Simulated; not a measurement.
A hypothetical phase is included: elements placed on a structure type, which no database files for this compound.

By PBEsol, the system below comes out a metal.

Number of open channels of one spin (non-magnetic: the moments of a ferromagnetic start fell to zero, so both spins are alike) at the Fermi level over the two-dimensional zone of Fe (Fd-3m, diamond, 2 atoms a cell, 13.9 Å³ an atom), current along the normal of (001), in fractions of the in-plane reciprocal vectors; no spin-orbit coupling.

Calculation: PBEsol (plane waves, PAW).

```
|0000000225555555555522000000|
|0000022225005555500522220000|
|0000222225000555000522222000|
|0022222220055999550022222220|
|0022222220522777225022222220|
|0222222222222777222222222222|
|0222222222227777722222222222|
|9555000222227777722222000555|
|9500005222277777772222500005|
|5550052277777777777772250055|
|5555997777777777777777799555|
|5555997777777777777777799555|
|5555997777777777777777799555|
|5550052277777777777772250055|
|5500052222777777777222250005|
|9555000222227777722222000555|
|0222222222227777722222222222|
|0222222222222777222222222222|
|0022222220522777225022222220|
|0022222220055999550022222220|
|0002222220000999000022222200|
|0000022225005555500522220000|
|0000000225555555555522000000|
|0000000009955555559900000000|
```
Scale: ten equal steps from 0 (start of '0') to 4 (end of '9'), in the order '0123456789'; x runs from -0.500 to 0.464, y from -0.500 (bottom) to 0.464 (top).

Q: The cell's area is 11.59 Å². Estimate the mean number of channels and the conductance per area of one spin.

A: Mean 1.40 channels, 25 % of the zone closed; G/A = 3.874 × 10⁻⁵ S × 1.40 / 11.59 Å² = 0.47 × 10¹⁵ S/m².
